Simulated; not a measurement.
A periodic model of amorphous Si31O68H4 on silicon (001): the first 72 atoms (Si72) started as the crystal, and the film has two interfaces. The film was packed at random, melted and quenched on the CHGNet potential while the crystal's atoms were held, annealed with the faces free, and all was then relaxed with DFT. O atoms were pushed apart under 1.9 Å during the dynamics, to hinder bonds among them. The hot cell started wider than the set density and was brought back towards it in steps. It is the lowest in DFT energy of 4 quenches. It is a model cell: composition and starting density were chosen by hand. No dispersion term was used. The lateral cell is the crystal's; c was relaxed. The relaxation (PBE, scalar-relativistic without spin-orbit coupling (plane waves to 420 eV, PAW)) ran on the zone centre alone; on a 2×2×1 Γ-centred mesh force components of up to 0.27 eV/Å and stress components of up to 1.6 GPa stay. A PBE run seeded with moments lost them. It is one small, fast-quenched sample.

```
H4O68Si103
1.0
   11.60362     0.00000     0.00000
    0.00000    11.60362     0.00000
    0.00000     0.00000    22.72290
Si O H
103 68 4
Direct
  0.14081   0.93621   0.00488
  0.18469   0.41794   0.99982
  0.16403   0.67747   0.03319
  0.52679   0.01065   0.00097
  0.51763   0.37200   0.01771
  0.51331   0.74004   0.96916
  0.85465   0.97264   0.02028
  0.83146   0.55550   0.93031
  0.86474   0.69985   0.01188
  0.01317   0.98823   0.08071
  0.96888   0.34241   0.08050
  0.99967   0.66625   0.08594
  0.36741   0.02338   0.06709
  0.34028   0.37077   0.06916
  0.34214   0.69319   0.07313
  0.68242   0.00695   0.07004
  0.69448   0.34013   0.07494
  0.69746   0.67289   0.06718
  0.00924   0.16891   0.13006
  0.99776   0.50103   0.14343
  0.01538   0.82905   0.14356
  0.34234   0.19286   0.12492
  0.33974   0.52387   0.13433
  0.35990   0.85722   0.13204
  0.67959   0.17189   0.13182
  0.67303   0.50889   0.13183
  0.67962   0.83640   0.13013
  0.17793   0.17812   0.18834
  0.17499   0.51118   0.19556
  0.19116   0.83710   0.19384
  0.50779   0.17488   0.18842
  0.50550   0.50056   0.19167
  0.51867   0.83530   0.19366
  0.84614   0.17559   0.19190
  0.83184   0.50604   0.19900
  0.84175   0.83057   0.19480
  0.17653   0.00730   0.24789
  0.17916   0.34057   0.25220
  0.18458   0.67403   0.25759
  0.50639   0.00574   0.24918
  0.51565   0.33454   0.25311
  0.50773   0.66381   0.25139
  0.84620   0.00510   0.24421
  0.84446   0.33939   0.25715
  0.83693   0.66779   0.25904
  0.00659   0.00485   0.30453
  0.01651   0.34627   0.31547
  0.01283   0.67007   0.31316
  0.33780   0.99570   0.30996
  0.34649   0.32747   0.31092
  0.35255   0.66228   0.31813
  0.68250   0.01050   0.29954
  0.68019   0.34080   0.31850
  0.66524   0.65459   0.31392
  0.01451   0.16833   0.36515
  0.02650   0.51382   0.37995
  0.99612   0.84053   0.36681
  0.33897   0.16021   0.37046
  0.36539   0.48687   0.37308
  0.35113   0.83278   0.37742
  0.68719   0.16242   0.36606
  0.69581   0.50282   0.38622
  0.67943   0.83827   0.35140
  0.16918   0.12129   0.42661
  0.20678   0.49039   0.43560
  0.16797   0.84825   0.41956
  0.51681   0.09718   0.40710
  0.52231   0.46599   0.44075
  0.53301   0.89464   0.41016
  0.85316   0.14939   0.42611
  0.87553   0.56456   0.44501
  0.81355   0.75948   0.41018
  0.57670   0.60541   0.75807
  0.61035   0.74006   0.84149
  0.74927   0.86892   0.71665
  0.88510   0.09747   0.71748
  0.27696   0.11585   0.82613
  0.56955   0.88085   0.76518
  0.90433   0.89291   0.46251
  0.02215   0.67538   0.64109
  0.55596   0.36731   0.81086
  0.77213   0.27452   0.64721
  0.45634   0.20662   0.91507
  0.87744   0.34513   0.52576
  0.44005   0.63100   0.66875
  0.38566   0.60404   0.53784
  0.14272   0.28957   0.52553
  0.51768   0.22928   0.69656
  0.54189   0.87641   0.66141
  0.72243   0.19772   0.81940
  0.17893   0.62463   0.70202
  0.83307   0.61492   0.71818
  0.11924   0.21588   0.73284
  0.03432   0.37803   0.90368
  0.51824   0.07021   0.76329
  0.42273   0.03886   0.59207
  0.29837   0.19419   0.62736
  0.04024   0.45787   0.76800
  0.01750   0.76548   0.51437
  0.90166   0.13704   0.90846
  0.07592   0.96754   0.87265
  0.51697   0.20106   0.49090
  0.39598   0.85474   0.49614
  0.61882   0.68070   0.00559
  0.19788   0.21343   0.79290
  0.50256   0.14589   0.55497
  0.84389   0.25071   0.47545
  0.06725   0.36363   0.03004
  0.13699   0.16460   0.49383
  0.23800   0.28013   0.57761
  0.79250   0.32140   0.58077
  0.15101   0.77156   0.48417
  0.14821   0.79623   0.99255
  0.01443   0.33324   0.54459
  0.19531   0.37175   0.47339
  0.26464   0.99667   0.01862
  0.06001   0.34354   0.72619
  0.96418   0.64402   0.49175
  0.49859   0.32263   0.74977
  0.37085   0.74203   0.53703
  0.85618   0.96172   0.71636
  0.03737   0.40846   0.83446
  0.16606   0.37793   0.93058
  0.52945   0.09340   0.94045
  0.18040   0.55904   0.99348
  0.92423   0.53789   0.75810
  0.70098   0.56525   0.72465
  0.01969   0.11690   0.73336
  0.39985   0.55873   0.60481
  0.80850   0.16078   0.76770
  0.83501   0.34537   0.05149
  0.98076   0.25125   0.91707
  0.40860   0.26474   0.65416
  0.36154   0.96619   0.53677
  0.49034   0.75131   0.63879
  0.96294   0.05046   0.86082
  0.84908   0.15659   0.65460
  0.19243   0.00614   0.83777
  0.09959   0.98952   0.94259
  0.51912   0.87977   0.97458
  0.81527   0.37400   0.69235
  0.17255   0.98335   0.44123
  0.38127   0.07506   0.78366
  0.69500   0.33568   0.80923
  0.33331   0.16336   0.88779
  0.86873   0.02884   0.46580
  0.63561   0.24808   0.65816
  0.40160   0.69140   0.00539
  0.12319   0.57215   0.63866
  0.85565   0.84065   0.99137
  0.15389   0.54018   0.75792
  0.68689   0.87373   0.64921
  0.53675   0.85338   0.48127
  0.48579   0.55674   0.49446
  0.81962   0.75102   0.73645
  0.89235   0.62418   0.65155
  0.02714   0.76441   0.58565
  0.25355   0.57944   0.49804
  0.08481   0.73430   0.70027
  0.44465   0.27793   0.97629
  0.60080   0.12839   0.81615
  0.84552   0.46982   0.49858
  0.50559   0.30697   0.87048
  0.31345   0.65840   0.70020
  0.95243   0.47962   0.93326
  0.51798   0.71011   0.89889
  0.77707   0.17860   0.88366
  0.19997   0.17823   0.67746
  0.53695   0.50468   0.80729
  0.52274   0.33847   0.47933
  0.87139   0.07304   0.96999
  0.54070   0.47734   0.98173
  0.21385   0.66003   0.49531
  0.04944   0.84742   0.85677
  0.77540   0.37694   0.73013
```

Cut-offs for bonds: Si-Si 2.60 Å, Si-O 1.96 Å, Si-H 1.70 Å, O-O 1.58 Å, O-H 1.16 Å, H-H 0.90 Å. Two cations that share two anions don't count as bonded, nor two that share one unless they lie closer than Si-Si 2.38 Å. Bonds from atoms of the crystal to atoms of the film: 38 Si-O, 3 Si-Si, 1 Si-H.

At PBE the highest filled and lowest empty level of the cell lie 0.20 eV apart on a 2×2×1 Γ-centred mesh and 0.56 eV at the zone centre alone. Single points at the zone centre follow on the same geometry (r2SCAN at 500 eV). Shares are charges in the atoms' smoothed Voronoi cells, summed over 1 Å slices within the crystal's planes.

Task: What gap do r2SCAN give at the zone centre, and where do the two edge levels lie?

Result: 
| functional | gap at the zone centre (eV) | share of the highest filled level in the crystal's slices | share of the lowest empty level there |
|---|---|---|---|
| PBE | 0.56 | 0.12 | 0.90 |
| r2SCAN | 0.64 | 0.12 | 0.89 |
At r2SCAN the highest filled level lies in the film or at its faces and the lowest empty one in the crystal. The filled one is a defect or interface state of this sample, not the valence band edge of silica, which lies well below silicon's; so the gap is no band gap of either material and the levels give no band offset.
